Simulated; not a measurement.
F on the 1x1 (111) surface of fcc Pt, one in a 1x1 cell, energies for each (6.8 Å²). Energies are against ½ F2(g), without zero-point or thermal terms; each row is named by its start.

Calculation: PBE (plane waves to 420 eV, PAW).

Model: slab of 4 Pt layers, 6.9 Å thick at the start under the adsorbate (thin: gaps and levels are the slab's own), 12x12x1 mesh, Fermi-Dirac 0.1 eV, dipole correction, 2 atoms held, the rest relaxed; each run with such symmetry as its start has; no spin, no spin-orbit, no U, no dispersion correction.

A negative adsorption energy means that the adsorbate is more stable on the surface than in its reference. From the bridge start, the whole top Pt layer slid sideways together with F by about 0.9 Å, out of its fcc stacking to near a bridge site of the layer below, while F stayed on a bridge of the top layer. That row's energy thus includes the shifted layer. Heights count from the host atoms within 0.3 Å of the top one.

| starting site | E_ads (eV) | height (Å) | nearest host atom (Å) | bonded to | Δ work function (eV) | lateral drift (Å) |
|---|---|---|---|---|---|---|
| top Pt | -1.58 | 1.91 | Pt 1.91 | Pt | 3.35 | 0.0 |
| hollow Pt-Pt-Pt over Pt at depth 2.3 Å | -0.87 | 1.69 | Pt 2.34 | 3 Pt | 3.25 | 0.0 |
| hollow Pt-Pt-Pt over Pt at depth 4.6 Å | … | 1.65 | Pt 2.31 | 3 Pt | 2.83 | 0.0 |
| bridge Pt-Pt (span 2.8 Å) | -1.35 | … | Pt 2.15 | 2 Pt | 2.54 | 0.9 |

Q: What belongs in the gaps?

A: 
- hollow Pt-Pt-Pt over Pt at depth 4.6 Å, E_ads (eV): -1.05
- bridge Pt-Pt (span 2.8 Å), height (Å): 1.63
